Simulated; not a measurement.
**KNbO3 under a change: O → Se**

Consider KNbO3 (space group P4mm, No. 99; a = 3.993 Å, c = 4.223 Å).

It is then changed as follows: Se takes the place of O on all its sites; the structure is relaxed again.

Computed with PBE, PAW, 420 eV (no spin-orbit coupling). k-mesh 9×9×9 (Γ-centred); smearing 0.05 eV (Fermi–Dirac), for the changed cell.

The space group goes from P4mm (No. 99) to Pm-3m (No. 221) and the shortest interatomic distance increases by 0.728 Å (1.834 Å → 2.562 Å). The band gap goes from 1.60 eV to zero (an upper bound: an edge found on the path is not a true extremum; the base alone).

Final structure:

```
CELL_PARAMETERS angstrom
      5.12393     0.00000     0.00000
      0.00000     5.12393     0.00000
      0.00000     0.00000     5.12393
ATOMIC_POSITIONS crystal
  Nb 0.50000 0.50000 0.50000
  K  0.00000 0.00000 0.00000
  Se 0.50000 0.50000 0.00000
  Se 0.50000 0.00000 0.50000
  Se 0.00000 0.50000 0.50000
```

Cost of the whole job for the changed cell (relaxation, final SCF and bands): around 2.5 core-minutes (rough).

Whether these cells are dynamically stable was not tested. As relaxed here, KNbSe3 is a hypothetical phase, not in the database extracts checked. All final runs are without spin polarisation. KNbSe3 has a high density of states at the Fermi level and may be magnetic at this level. This is not the structure that KNbO3 has at room temperature and ambient pressure.
